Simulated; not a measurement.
Take SrTe in the rock salt structure (space group Fm-3m, No. 225; a = 6.607 Å) as the base. Axes: x, y, z lie along the cube axes.

All numbers come from PBEsol (PAW; 420 eV plane waves; no spin-orbit coupling).

Strains are applied to the cell and any free atomic positions relax.

One change was made to it. Results:

```tsv
quantity	base	after
valence-band top at Γ (three highest levels, from the VBM)	0.00, 0.00, 0.00 eV	0.00, 0.00, -0.01 eV
pressure (mean of the normal stresses, compression positive)	0.00 GPa	-0.17 GPa
```

Question: Name the change that was made.
A) uniaxial strain ε_zz = −2.00 %
B) uniaxial strain ε_zz = +2.50 %
C) uniaxial strain ε_zz = +0.50 %
D) uniaxial strain ε_zz = −1.00 %
E) uniaxial strain ε_zz = +3.00 %

Answer: C, uniaxial strain ε_zz = +0.50 %. For comparison, the valence-band top at Γ in the other runs: uniaxial strain ε_zz = +3.00 % gives 0.00, 0.00, -0.03 eV; uniaxial strain ε_zz = +2.50 % gives 0.00, 0.00, -0.03 eV; uniaxial strain ε_zz = −1.00 % gives 0.00, -0.01, -0.01 eV; uniaxial strain ε_zz = −2.00 % gives 0.00, -0.03, -0.03 eV.

With Te present, leaving out spin-orbit coupling can change the band edges. The levels and masses belong to the bands next to the band gap. Whether these cells are dynamically stable was not tested.
